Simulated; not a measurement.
# W on the 1x1 (110) surface of zinc-blende GaAs (cut with top plane As + Ga), one in a 2x1 cell, started at the site 'top As'

Host crystal: zinc-blende GaAs, with a band gap (PBE, scalar-relativistic without spin-orbit coupling).

The numbers are results of PBE (plane waves to 420 eV, PAW), not measurements.

Model: 21-atom slab, 8.6 Å thick at the start under the adsorbate (thin: gaps and levels are the slab's own), 3x4x1 mesh, Fermi-Dirac 0.01 eV, dipole correction, 8 atoms held, the rest relaxed; start symmetry kept, larger cells not searched; spin-polarised, ending with about 1.8 μB a cell, a value that depends on the mesh; orders that need a larger cell were not tried, no spin-orbit, no U, no dispersion correction. The slab shows no gap over 0.04 eV on its mesh. At the end it is bonded to 3 As + 3 Ga. In PBE it is, or lies within 0.03 eV of, the lowest of the starts that converged.

```json
{
  "energy of the end state, in which the adsorbate ended below the top plane of the host, against an atom of bcc W": "90.3 kcal/mol",
  "work_function_of_the_top_face": "4.25 eV",
  "change_of_the_step_from_the_bottom_to_the_top_vacuum_level_against_the_clean_slab": "0.079 eV",
  "energy_released_by_relaxation": "3.74 eV",
  "height of the binding atom over the mean of the host atoms within 0.3 Å of the top one": "-0.643 Å",
  "largest_move_of_a_host_atom": "0.84 Å",
  "note": "in the relaxation the adsorbate moved 2.8 Å sideways from its starting site, besides sinking into the surface",
  "cost": "about 2.9 core-hours (a rough figure)"
}
```

A negative adsorption energy means that the adsorbate is more stable on the surface than in its reference.
